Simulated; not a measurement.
A set of cells, compared by their density of states at the Fermi level.

Cell A: Hf (hcp, P6₃/mmc), 2 atoms in the cell, k-point mesh 24×24×12 on the run's own vectors.
```
CELL_PARAMETERS angstrom
      3.20450     0.00000     0.00000
     -1.60225     2.77518     0.00000
      0.00000     0.00000     5.07234
ATOMIC_POSITIONS crystal
  Hf 0.33333 0.66667 0.25000
  Hf 0.66667 0.33333 0.75000
```

Cell B: Hf (bcc, Im-3m), 1 atom in the cell; this is a cell whose start was taken from, or built on, an entry of a structure database, and that this text hasn't matched to a measured one, k-point mesh 24×24×24 on the run's own vectors.
```xyz
1
Lattice="-1.7746 1.7746 1.7746 1.7746 -1.7746 1.7746 1.7746 1.7746 -1.7746" Properties=species:S:1:pos:R:3 pbc="T T T"
Hf     0.0000     0.0000     0.0000
```

Computed with an electronic-structure code (plane waves, PAW), the program's default PAW set, cutoff 500 eV. The structures are at rest with PBE; other levels are single points on them. Neutral cells; Fermi-Dirac smearing of at most 0.10 eV in the solids, energies taken to zero width. The lattices are those relaxed with PBE, so at other levels the solids can be strained. The runs are scalar-relativistic, without spin-orbit coupling. A dispersion term ran beside these levels; it doesn't touch the electrons. Both spins, broadened by a Gaussian of 0.2 eV on the run's mesh.

**Question.** Give the density of states at the Fermi level (states/eV per atom) at the level r2SCAN, cell by cell.

**Answer.** 
```tsv
system	r2SCAN
A	0.72
B	1.9
```

With r2SCAN the value of B exceeds that of A by 1.18 states/eV per atom.

The program is a first-principles code.
